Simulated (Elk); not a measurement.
# How far to go with the basis cutoff: KCl (I4mm, 2 atoms in the cell)

```xyz
2
Lattice="0.0000 3.1356 3.1356 3.1356 0.0000 3.1356 3.1356 3.1356 0.0000" Properties=species:S:1:pos:R:3 pbc="T T T"
K      0.0000     0.0000     0.0500
Cl     3.1356     3.1356     3.1356
```

Computed with Elk with PBE, all-electron FP-LAPW, Elk's shipped species files, LAPW+lo basis.

Base settings: xctype = 20; rgkmax = 8; stype = 3; swidth = 0.000734986 Ha; ngridk = 3 3 3; gmaxvr = 16 1/bohr; nxoapwlo = 1.

The second cell is the first with its lattice scaled by 0.98.

The mesh stays at the base's, so the ladder's end is converged at best in this setting alone.

Only quantities that move along the ladder and can be compared are tabulated.

The starting cell has typed, rounded lattice constants, without a prior relaxation at this level. Its lattice was rescaled by up to half a per cent. One atom was moved a little off its site on purpose. Values depend on the basis (sphere radii, cutoffs, local orbitals), which need not be converged.

```tsv
rgkmax	free energy less the last step's (meV/atom)	energy of the compressed cell less the first (meV/atom)
4.73	2537.68	283.27
5.06	1598.30	-86.35
5.37	927.78	84.36
5.66	637.72	-56.68
5.93	356.93	12.57
6.2	235.11	22.48
6.69	107.69	8.73
7.16	45.45	24.53
7.59	21.94	20.41
8	10.19	18.91
8.39	4.34	20.11
8.76	1.93	19.85
9.3	0.08	19.73
9.8	-1.12	19.93
10.58	0.00	19.88
```

Coarsest rgkmax that holds the free energy within 5 meV/atom of the last step, with all finer ones: 8.39; the step before is off by 10 meV/atom.

Coarsest rgkmax that holds the energy of the compressed cell less the first within 2 meV/atom of the last step, with all finer ones: 7.59; the step before is off by 4.7 meV/atom.
